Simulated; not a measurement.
## (Ca,Pb)S: CaPb3S4

A 16-atom cell of (Ca,Pb)S started in the rock salt structure, site fractions Ca 0.250, Pb 0.750, short-range order -0.11 among the nearest mixed sites of the first mixed sublattice (0 is random, a negative value favours unlike neighbours), space group Cmmm at the end, an ordered arrangement that its symmetry holds.

Method: PBE (plane waves to 420 eV, PAW). No spin–orbit coupling; with elements this heavy it can move edges by tenths of an eV. Its k-point mesh 4×4×4, Fermi–Dirac width 0.01 eV.

- volume per atom = 26.27 Å³
- Pb–S bonds (within 1.22 times the sum of covalent radii) = 2.996 Å on average, from 2.974 to 3.044 (36)
- Ca–S bonds (within 1.22 times the sum of covalent radii) = 2.905 Å on average, from 2.901 to 2.907 (12)
- PBE gap over the mesh and listed points off it = 0.72 eV

```xyz
16
Lattice="-0.0118 5.9448 5.9459 5.9341 0.0000 5.9341 5.9459 5.9448 -0.0118" Properties=species:S:1:pos:R:3 pbc="T T T"
Pb     0.0000     0.0000     0.0000
Pb     2.9729     2.9724    -0.0059
Pb     2.9670     0.0000     2.9670
Pb     5.9400     2.9724     2.9611
Ca    -0.0059     2.9724     2.9729
Pb     2.9670     5.9448     2.9670
Ca     2.9611     2.9724     5.9400
Pb     5.9341     5.9448     5.9341
S      2.9006     2.9724     3.0335
S      5.9400     6.0164     2.9611
S      5.8676     2.9724     6.0005
S      8.9070     6.0164     5.9282
S      2.9611     5.8733     5.9400
S      6.0005     8.9172     5.8676
S      5.9282     5.8733     8.9070
S      8.9675     8.9172     8.8347
```
